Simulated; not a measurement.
A set of cells, compared by their Bader charge of Sn.

Cell A: a slab of SnO2 (rutile, P4₂/mnm) cut along (110), 24 atoms, rectangular cell of 3.23 × 6.78 Å (21.9 Å²), symmetry Pmma, 13.0 Å thick under 16 Å of vacuum, in-plane vectors held at the crystal's; planes from bottom to top: (O | Sn2O2 | O) × 4; all atoms within 0.5 Å of the crystal's sites, so no reconstruction; spin state with PBE: run without spin, k-point mesh 9×5×1.
```yaml
crystal:
  lattice:
    - [3.23006, 0.00000, 0.00000]
    - [0.00000, 6.77898, 0.00000]
    - [0.00000, 0.00000, 28.79911]
  atoms:
    - { symbol: Sn, position: [0.50000, 0.00000, 0.31486] }
    - { symbol: Sn, position: [0.00000, 0.50000, 0.32901] }
    - { symbol: O, position: [0.50000, 0.31457, 0.31838] }
    - { symbol: O, position: [0.50000, 0.68543, 0.31838] }
    - { symbol: O, position: [0.00000, 0.00000, 0.27373] }
    - { symbol: O, position: [0.00000, 0.00000, 0.36563] }
    - { symbol: Sn, position: [0.50000, 0.50000, 0.44580] }
    - { symbol: Sn, position: [0.00000, 0.00000, 0.43652] }
    - { symbol: O, position: [0.50000, 0.80444, 0.44039] }
    - { symbol: O, position: [0.50000, 0.19556, 0.44039] }
    - { symbol: O, position: [0.00000, 0.50000, 0.39869] }
    - { symbol: O, position: [0.00000, 0.50000, 0.49015] }
    - { symbol: Sn, position: [0.50000, 0.00000, 0.55420] }
    - { symbol: Sn, position: [0.00000, 0.50000, 0.56348] }
    - { symbol: O, position: [0.50000, 0.30444, 0.55961] }
    - { symbol: O, position: [0.50000, 0.69556, 0.55961] }
    - { symbol: O, position: [0.00000, 0.00000, 0.50985] }
    - { symbol: O, position: [0.00000, 0.00000, 0.60131] }
    - { symbol: Sn, position: [0.50000, 0.50000, 0.68514] }
    - { symbol: Sn, position: [0.00000, 0.00000, 0.67099] }
    - { symbol: O, position: [0.50000, 0.81457, 0.68162] }
    - { symbol: O, position: [0.50000, 0.18543, 0.68162] }
    - { symbol: O, position: [0.00000, 0.50000, 0.63437] }
    - { symbol: O, position: [0.00000, 0.50000, 0.72627] }
```

Cell B: a slab of SnO (P4/nmm) cut along (001), 12 atoms, square cell of 3.84 Å (14.7 Å²), symmetry P4/nmm, 11.9 Å thick under 16 Å of vacuum, in-plane vectors held at the crystal's; planes from bottom to top: (Sn | O2 | Sn) × 3, in three layers with no bond between them; all atoms within 0.5 Å of the crystal's sites, so no reconstruction; spin state with PBE: run without spin, k-point mesh 8×8×1.
```
CELL_PARAMETERS angstrom
      3.83594     0.00000     0.00000
      0.00000     3.83594     0.00000
      0.00000     0.00000    27.75643
ATOMIC_POSITIONS crystal
  Sn 0.00000 0.50000 0.36960
  Sn 0.50000 0.00000 0.28544
  O  0.50000 0.50000 0.32756
  O  0.00000 0.00000 0.32756
  Sn 0.00000 0.50000 0.54174
  Sn 0.50000 0.00000 0.45826
  O  0.50000 0.50000 0.50000
  O  0.00000 0.00000 0.50000
  Sn 0.00000 0.50000 0.71456
  Sn 0.50000 0.00000 0.63040
  O  0.50000 0.50000 0.67244
  O  0.00000 0.00000 0.67244
```

Computed with an electronic-structure code (plane waves, PAW), its PAW set soft_1, cutoff 420 eV, 500 eV for r2SCAN. The structures are at rest with PBE+D3(BJ), within the held lattices; other levels are single points on them. HSE06 runs on coarser k-point meshes. Neutral cells; Fermi-Dirac smearing of at most 0.05 eV in the solids, energies taken to zero width. The lattices are those relaxed with PBE+D3(BJ), so at other levels the solids can be strained, which adds to the spread. Larger cells are relaxed from a start prepared with the learned potential CHGNet till forces fall under 0.03 eV/Å, which some starts already meet. Cells are local rest points, mostly with their start's symmetry. The runs are scalar-relativistic, without spin-orbit coupling. Values are for these cell sizes. A dispersion term ran beside these levels; it doesn't touch the electrons. Electrons of density maxima off the nuclei are shared among the atoms. Mean over the atoms, with the range where they differ; positive means electrons lost.

Task: Give the Bader charge of Sn (e) at the level HSE06, cell by cell.

Result: 
```json
[
 {"cell": "A", "HSE06": "2.57 (2.52 to 2.61)"},
 {"cell": "B", "HSE06": "1.35"}
]
```

With HSE06 the value of A exceeds that of B by 1.22 e.

Task: Does the picture change with the functional?

Result: 
| cell | PBE | r2SCAN |
|---|---|---|
| A | 2.43 (2.37 to 2.48) | 2.56 (2.50 to 2.60) |
| B | 1.27 | 1.33 |

With PBE the value of A exceeds that of B by 1.16 e. With r2SCAN the value of A exceeds that of B by 1.23 e.

The program is a first-principles code.
